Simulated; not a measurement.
Base system: Be in the hcp (Mg type) structure (space group P6_3/mmc, No. 194; a = 2.263 Å, c = 3.566 Å; relaxed with 0.1 eV smearing). Axes: x lies along a and z along c of the hexagonal cell.

(Cell as relaxed with PBE.)

Levels (PAW): PBE (420 eV, no spin-orbit coupling); r2SCAN (500 eV, no SOC).

Each level relaxes its own structure.

| base | PBE | r2SCAN |
|---|---|---|
| volume per atom | 7.91 Å³ | 7.91 Å³ |
| lattice parameter a | 2.263 Å | 2.262 Å |
| band gap | zero | zero |

Modification: compressive biaxial strain of 0.51 % in the plane normal to [001], as in epitaxy on a mismatched substrate; the out-of-plane cell vector and the atoms relax.

```json
[
 {"quantity": "out-of-plane strain", "PBE": "+0.03 %", "r2SCAN": "[?]"},
 {"quantity": "mean in-plane stress (compression positive)", "PBE": "+1.8 GPa", "r2SCAN": "[?]"}
]
```

Problem. Given the PBE results, estimate those of r2SCAN.

Solution. 
- out-of-plane strain, r2SCAN: 0.00 %
- mean in-plane stress (compression positive), r2SCAN: +1.9 GPa

Both levels give almost no out-of-plane strain. Their difference there is too small to be assigned to the functional, since a change of k-mesh and smearing alone moves c by more (from 3.561 to 3.566 Å in PBE). Neither level is exact; r2SCAN is the comparison here, not a measurement.

Whether these cells are dynamically stable was not tested.
